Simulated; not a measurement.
Start of a relaxation of a bare Au wire along [100], 13 atoms a period:

```
CELL_PARAMETERS angstrom
     19.50000     0.00000     0.00000
      0.00000    19.50000     0.00000
      0.00000     0.00000     4.16000
ATOMIC_POSITIONS crystal
  Au 0.28667 0.50000 0.00000
  Au 0.39333 0.39333 0.00000
  Au 0.39333 0.50000 0.50000
  Au 0.39333 0.60667 0.00000
  Au 0.50000 0.28667 0.00000
  Au 0.50000 0.39333 0.50000
  Au 0.50000 0.50000 0.00000
  Au 0.50000 0.60667 0.50000
  Au 0.50000 0.71333 0.00000
  Au 0.60667 0.39333 0.00000
  Au 0.60667 0.50000 0.50000
  Au 0.60667 0.60667 0.00000
  Au 0.71333 0.50000 0.00000
```

Level of theory: PBE (plane waves to 420 eV, PAW). Mesh 1×1×16. No spin polarisation. Periodic along z alone, with about 11 Å of vacuum beside it. An idealised model, cut from the bulk lattice. Values not marked SOC lack spin–orbit coupling. Fermi–Dirac width 0.05 eV. Atoms and the period are free.

Q: What does it relax into, and how much energy is released?

A: The free energy falls by 2.205 eV a period.

```
CELL_PARAMETERS angstrom
     19.50000     0.00000     0.00000
      0.00000    19.50000     0.00000
      0.00000     0.00000     2.76911
ATOMIC_POSITIONS crystal
  Au 0.24481 0.50000 0.00000
  Au 0.37165 0.37165 0.00000
  Au 0.36892 0.50000 0.50000
  Au 0.37165 0.62835 0.00000
  Au 0.50000 0.24481 0.00000
  Au 0.50000 0.36892 0.50000
  Au 0.50000 0.50000 0.00000
  Au 0.50000 0.63108 0.50000
  Au 0.50000 0.75519 0.00000
  Au 0.62835 0.37165 0.00000
  Au 0.63108 0.50000 0.50000
  Au 0.62835 0.62835 0.00000
  Au 0.75519 0.50000 0.00000
```
